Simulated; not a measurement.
Take CsPbBr3 in the cubic perovskite structure (space group Pm-3m, No. 221) as the base.

```xyz
5
Lattice="5.7702 0.0000 0.0000 0.0000 5.7702 0.0000 0.0000 0.0000 5.7702" Properties=species:S:1:pos:R:3 pbc="T T T"
Cs     0.0000     0.0000     0.0000
Pb     2.8851     2.8851     2.8851
Br     2.8851     0.0000     2.8851
Br     0.0000     2.8851     2.8851
Br     2.8851     2.8851     0.0000
```

Cartesian axes are those of the cell as printed.

All numbers come from plane-wave PAW DFT at the LDA level (unnamed code 420 eV), no spin-orbit coupling.

Now apply this change: the cell is stretched by 2.40 % along z with no lateral relaxation, atoms relaxed at fixed cell.

Problem. Predict the stress tensor and what it implies for the stiffness.

Solution. Stress of the strained cell less that of the base (GPa, compression positive):
```
  -0.16    0.00    0.00
   0.00   -0.16    0.00
   0.00    0.00   -1.29
```

Then −Δσ_ii/ε with ε = 0.0240 gives secant stiffness values (nonlinear terms included at this strain): C33 ≈ 54 GPa.

Stability against distortions was not tested. Many cubic perovskites are stable only at high temperature; tilts and polar distortions were not tested. This is not the structure that CsPbBr3 has at room temperature and ambient pressure.
